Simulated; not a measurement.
Abridged output:

```
Relaxation: its limit of steps is 50 (relax.max_steps)
Pseudopotential: C, paw, valence charge 4
Pseudopotential: Ta, paw, valence charge 13
Crystal: 2 atoms, lattice volume = 22.418 Å³
Basis set: ecut = 420 eV, 411 PW (Γ), exchange–correlation on 48×48×48 points (8 copies of the dense FFT grid, shifted against one another)
Bands: 13, of which v1, the nominal top of the filled ones, is band 9 counted from 1 (8 counted from 0)
Symmetry: 16 space group operations
k-points: 834 of 10648
Functional: x = pbe(κ = 0.804, μ = 0.2195149727645171), c = pbe(β = 0.06672455060314922)
SCF iter   1: F=—  HF=-10186.347230 eV  |F-HF|=—  |Δ(HF+E_count)|=         —  Δρ=1.09e-1  dr2=3.84e0  ethr=3.10e-3  ⟨swp⟩=5.0  Hψ=51697  notcnv=0
SCF iter   2: F=—  HF=-10185.847500 eV  |F-HF|=—  |Δ(HF+E_count)|=   5.00e-1  Δρ=7.53e-2  dr2=1.84e0  ethr=3.10e-3  ⟨swp⟩=2.0  Hψ=20442  notcnv=0  defer=6
SCF 1 converged in 6 iterations: F = -10185.384442 eV  dr2 = 7.85e-9
relax step   1: F+E_penalty+E_count = -10185.38444243 eV  Δ(F+E_penalty+E_count) = +0.000e0 eV  max|allowed force component| = 4.220e-29 eV/Å  Δτ_max = 0.0000 Å  P = -0.006 GPa  Ω = 22.418 Å³  (6 SCF iters, dr2 threshold 1.00e-7 eV, accepted)
[... steps on the carried basis left out ...]
relax step   7: F+E_penalty+E_count = -10185.37842631 eV  Δ(F+E_penalty+E_count) = +4.168e-7 eV  max|allowed force component| = 6.705e-30 eV/Å  Δτ_max = 0.0000 Å  P = +2.667 GPa  Ω = 22.245 Å³  stress off target by 6.41e-4 GPa  SCF on the basis re-selected at this cell (its energy is not comparable with the rows above)  (8 SCF iters)
SCF converged after 8 iterations
Free energy (F): -10185.378426 eV
Internal energy: -10185.357889 eV  (E = F + TS)
E sigma→0 (E₀):  -10185.368158 eV
Entropy (-TS):   -0.020537 eV (-10.269 meV/atom)
Fermi energy:    19.787618 eV
--- Forces (eV/Å), atoms counted from 1 ---
  atom   1  C      0.00000000    -0.00000000    -0.00000000
  atom   2  Ta    -0.00000000     0.00000000     0.00000000
--- Stress (GPa, compression-positive) ---
        7.999359      -0.000000      -0.000000
       -0.000000       0.000121      -0.000000
        0.000000      -0.000000       0.000121
  P = ⅓ Tr σ = 2.6665 GPa (26.665 kbar)
--- Relaxed structure (5 steps of the walk, 5 accepted, 2 SCFs on fresh bases) ---
  cell:  # Å, volume = 22.2447 Å³
    - [-4.537155118084725e-32, 2.2416027513972336, 2.2416027513972336]
    - [2.213495536074258, -4.948879387206979e-32, 2.2416027513972336]
    - [2.213495536074258, 2.2416027513972336, -4.3665459123580935e-33]
  atoms:
    - { symbol: C, position: [-1.0757077407373232e-35, -2.1514154814746463e-35, 2.1514154814746463e-35] }
    - { symbol: Ta, position: [0.5, 0.5, 0.5] }
```

**Question.** What was computed, and what are the main results?

**Answer.** TaC, 2 atoms in the cell, with PBE (plane waves to 420 eV, PAW, scalar-relativistic without spin-orbit coupling), earlier PAW set, from a series relaxed to a target (uniaxial stress, 8 GPa compression along x). The last SCF converged to F = -10185.378426 eV, or -5092.6892 eV per atom. The total energy compares only with runs of the same code, potentials and settings.

Load acts through the strain it causes; cell and atoms are relaxed under it. Stability under load was not tested beyond the relaxation. The final runs are not spin-polarised. The cell was made from TaC in the rock salt structure (space group Fm-3m, No. 225) by this change: uniaxial stress, 8 GPa compression along x.

Keys are those of the program.
